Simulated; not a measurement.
The starting structures come from a database of crystals and need not be the phases stable at ambient conditions.

 Where the default PAW files enter, the runs use the earlier of the program's two default sets.

Evanescent states of CsLiBr₂ (P4/nmm, not sure to be the ambient phase, 8 atoms a cell, 33.3 Å³ an atom) along the normal of (001)

Method: r2SCAN (plane waves, PAW).

The gap is the functional's own, uncorrected, and κ follows it; spin-orbit coupling is left out.

Energies count from the valence-band top; κ is the least over a 6×6 mesh across the current.

| E (eV) | κ (1/Å) | where |
|---|---|---|
| 0.12 | 0.262 | Γ |
| 0.34 | 0.293 | Γ |
| 0.57 | 0.316 | Γ |
| 0.81 | 0.334 | Γ |
| 1.03 | 0.347 | Γ |
| 1.26 | … | Γ |
| 1.50 | … | Γ |
| 1.73 | … | Γ |
| 1.96 | … | Γ |
| 2.19 | … | Γ |
| 2.42 | … | Γ |
| 2.65 | … | Γ |
| 2.88 | … | Γ |
| 3.10 | … | Γ |
| 3.33 | … | Γ |
| 3.56 | 0.316 | Γ |
| 3.79 | … | Γ |
| 4.03 | 0.274 | Γ |
| 4.25 | 0.245 | Γ |
| 4.49 | 0.209 | Γ |
| 4.71 | 0.158 | Γ |
| 4.95 | 0.063 | Γ |

**Question.** Complete the blanks.

**Answer.** 
- 1.26, κ (1/Å): 0.356
- 1.50, κ (1/Å): 0.363
- 1.73, κ (1/Å): 0.367
- 1.96, κ (1/Å): 0.369
- 2.19, κ (1/Å): 0.368
- 2.42, κ (1/Å): 0.365
- 2.65, κ (1/Å): 0.360
- 2.88, κ (1/Å): 0.353
- 3.10, κ (1/Å): 0.344
- 3.33, κ (1/Å): 0.331
- 3.79, κ (1/Å): 0.297
